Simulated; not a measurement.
## AlB2-type AlB2

The numbers are results of PBE-D3(BJ) (plane waves, PAW), not measurements.

Settings: plane-wave cutoff 500 eV, 18×18×12 k mesh (along the axes of the cell as run), Fermi–Dirac smearing 0.05 eV, scalar-relativistic PAW data made under PBE.

Cell: relaxed at this level.

For AlB2-type AlB2, the volume per atom is 8.32 Å³/atom, the lattice constant a comes out as 2.984 Å and the c axis length comes out as 3.236 Å.

Measured, for comparison: lattice constant a 3.006 Å, lattice parameter c 3.255 Å (300 K, no zero-point or thermal correction, Al-deficient sample, Al0.89B2; as tabulated in Loa et al. (2002), arXiv:cond-mat/0206051). Computed (rounded) less measured: lattice constant a -0.7 %, lattice parameter c -0.6 %. A static lattice is as a rule a little smaller and stiffer than an uncorrected measurement, which narrows the difference in the lattice constant a, lattice parameter c and would widen misses of the other sign.

Computing time: around 30 core-seconds (rough).
